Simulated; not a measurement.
Functionals compared on H on the 1x1 (100) surface of rock-salt ZrC (cut with top plane C + Zr), one in a 2x2 cell, started at the site 'top C', in the program (plane waves, PAW). The structure was relaxed with PBE; the other rows are single points on it, each with its references at the same level. Cutoff 420 eV (500 eV for r2SCAN).

Host crystal: rock-salt ZrC, a metal or without a clear band gap (PBE).

Model: 33-atom slab, 7.0 Å thick at the start under the adsorbate (thin: gaps and levels are the slab's own), 4x4x1 mesh, Fermi-Dirac 0.1 eV, dipole correction, 16 atoms held, the rest relaxed; symmetry of the start imposed; no spin, no spin-orbit, no U, no dispersion correction. At the end it is bonded to C. In PBE it is, or lies within 0.03 eV of, the lowest of the starts that converged. These notes are the PBE run's. Adsorption energies are against ½ H2(g). A negative adsorption energy means that the adsorbate is more stable on the surface than in its reference.

```json
[
 {"functional": "PBE", "adsorption energy (eV)": "-0.56", "work function of the top face (eV)": "3.34", "change of the work function (eV)": "-0.59", "rough cost of the single point": "–"},
 {"functional": "RPBE", "adsorption energy (eV)": "-0.41", "work function of the top face (eV)": "3.18", "change of the work function (eV)": "-0.59", "rough cost of the single point": "roughly 90 core-seconds"},
 {"functional": "r2SCAN", "adsorption energy (eV)": "___", "work function of the top face (eV)": "___", "change of the work function (eV)": "___", "rough cost of the single point": "roughly 3 core-minutes"}
]
```

Q: What belongs in the gaps?

A: 
- r2SCAN, adsorption energy (eV): -0.60
- r2SCAN, work function of the top face (eV): 3.29
- r2SCAN, change of the work function (eV): -0.70

The program is an electronic-structure code.
